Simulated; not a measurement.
**Short convergence ladders for Li2HfO3 (Cm, 6 atoms in the cell)**

```xyz
6
Lattice="4.8062 -2.0901 0.0000 4.8062 2.0901 0.0000 -0.0690 0.0000 3.1976" Properties=species:S:1:pos:R:3 pbc="T T T"
Li     6.2774     0.0000     1.6718
Li     3.2660     0.0000     1.5758
Hf     0.0000     0.0000     0.0000
O      8.2305     0.0000     1.5690
O      1.3129     0.0000     1.6286
O      4.8062     0.0000     0.0000
```

Base method: PBEsol, default PAW files made with PBE (plane waves).

Base settings: basis.ecutwfc = 420 eV; kpoints.mp_grid.grid = 6 6 7; hamiltonian.xc = pbesol; hamiltonian.pseudopotentials = {kind: paw} (the program's default PAW files); scf.occupations.method = fermi_dirac; scf.occupations.width = 0.02 eV.

The count of work is k-points × plane waves × bands × iterations; it is no time. Core times come from one kind of shared machine, to one figure; runs under 30 s give none.

**The cutoff for other potential files**

Level: DFT, PBEsol, plane waves, harder PAW files (source: dft) made with PBE.

In this ladder: hamiltonian.pseudopotentials = {kind: paw, source: dft}.

The second cell is the first with its lattice scaled by 0.98.

The mesh stays at the base's, so the ladder's end is converged at best in this setting alone.

The first pressure column holds the program's estimate of the finite-basis (Pulay) stress, which hides part of the cutoff error; the other is without it.

Only quantities that move along the ladder and can be compared are tabulated.

| basis.ecutwfc | free energy less the last step's (meV/atom) | energy of the compressed cell less the first (meV/atom) | pressure (GPa) | pressure without the Pulay estimate (GPa) | largest difference of a force vector from the last step's (eV/Å) | count of work / last | core time / last (rough) |
|---|---|---|---|---|---|---|---|
| 420 eV | 1035.43 | 11.35 | -1.84 | -60.86 | 0.044 | 0.11 | – |
| 510 eV | 283.82 | 12.30 | -2.01 | -23.53 | 0.005 | 0.14 | – |
| 650 eV | 30.04 | 11.79 | -2.12 | -5.54 | 0.002 | 0.21 | – |
| 790 eV | 2.10 | 11.87 | -2.12 | -2.42 | 0.001 | 0.27 | – |
| 930 eV | 0.57 | 11.87 | -2.12 | -2.13 | 0.000 | 0.35 | 0.3 |
| 1115 eV | 0.36 | 11.85 | -2.12 | -2.13 | 0.000 | 0.47 | 0.6 |
| 1395 eV | 0.14 | 11.84 | -2.12 | -2.13 | 0.000 | 0.64 | 0.6 |
| 1860 eV | 0.00 | 11.84 | -2.12 | -2.13 | 0.000 | 1.0 | 1 |

Coarsest basis.ecutwfc that holds the free energy within 5 meV/atom of the last step, with all finer ones: 790 eV, at 0.27 of the last step's count of work; the step before is off by 30 meV/atom.

Coarsest basis.ecutwfc that holds the pressure within 0.2 GPa of the last step, with all finer ones: 510 eV, at 0.14 of the last step's count of work; the step before is off by 0.29 GPa.

Coarsest basis.ecutwfc that holds the forces within 0.02 eV/Å of the last step, with all finer ones: 510 eV, at 0.14 of the last step's count of work; the step before is off by 0.044 eV/Å.

The energy difference between the two cells stays within 1 meV/atom of the last step's from 420 eV on, the total only from 930 eV on: much of the error is common to both cells and cancels.

At the lowest cutoff the pressure without the Pulay estimate lies 58.7 GPa under the last step's, the usual sign of Pulay stress in an incomplete plane-wave basis.

**The density cutoff**

The second cell is the first with its lattice scaled by 0.98.

The mesh stays at the base's, so the ladder's end is converged at best in this setting alone.

Only quantities that move along the ladder and can be compared are tabulated.

| basis.ecutrho_ratio | free energy less the last step's (meV/atom) | energy of the compressed cell less the first (meV/atom) | pressure (GPa) |
|---|---|---|---|
| 2 | -2.83 | 12.33 | -1.61 |
| 3 | 0.07 | 11.69 | -2.17 |
| 4 | 0.00 | 11.68 | -2.15 |
| 5 | 0.00 | 11.68 | -2.15 |
| 6 | 0.00 | 11.68 | -2.15 |
| 8 | 0.00 | 11.68 | -2.15 |
| 10 | 0.00 | 11.68 | -2.15 |
| 12 | 0.00 | 11.68 | -2.15 |
| 16 | 0.00 | 11.68 | -2.15 |

Coarsest basis.ecutrho_ratio that holds the pressure within 0.2 GPa of the last step, with all finer ones: 3; the step before is off by 0.54 GPa.

Coarsest basis.ecutrho_ratio that holds the energy of the compressed cell less the first within 0.2 meV/atom of the last step, with all finer ones: 3; the step before is off by 0.64 meV/atom.

Coarsest basis.ecutrho_ratio that holds the free energy within 0.5 meV/atom of the last step, with all finer ones: 3; the step before is off by 2.8 meV/atom.

The energy difference between the two cells stays within 1 meV/atom of the last step's from 2 on, the total only from 3 on: much of the error is common to both cells and cancels.

**The relaxed cell against the cutoff**

On Li₂HfO₃ (C2/m, 6 atoms in the cell): atoms on their sites.

In this ladder: relax = cell and atoms.

The mesh stays at the base's, so the ladder's end is converged at best in this setting alone.

Only quantities that move along the ladder and can be compared are tabulated.

| basis.ecutwfc | relaxed volume (Å³/atom) | relaxation steps | core time / last (rough) |
|---|---|---|---|
| 210 eV | 10.426 | 44 | 0.5 |
| 295 eV | 10.511 | 18 | 0.4 |
| 355 eV | 10.498 | 12 | 0.4 |
| 420 eV | 10.506 | 11 | 0.3 |
| 505 eV | 10.508 | 11 | 0.5 |
| 630 eV | 10.507 | 11 | 0.5 |
| 840 eV | 10.507 | 11 | 1 |

Coarsest basis.ecutwfc that holds the relaxed volume within 0.011 Å³/atom of the last step, with all finer ones: 295 eV, at about 0.4 of the last step's time; the step before is off by 0.081 Å³/atom.

At the lowest cutoff the cell relaxes to a volume 0.8 % smaller than at the highest. The program relaxes on a stress corrected for the finite basis.

On the base run: the starting cell comes from a database of computed structures (which also holds hypothetical and non-ambient phases and stackings), without a prior relaxation at this level. Its lattice was rescaled by up to half a per cent. One atom was moved a little off its site on purpose.

Left out of this page: 1 run of the series stopped by limits of time or memory.

Keys are those of the program.
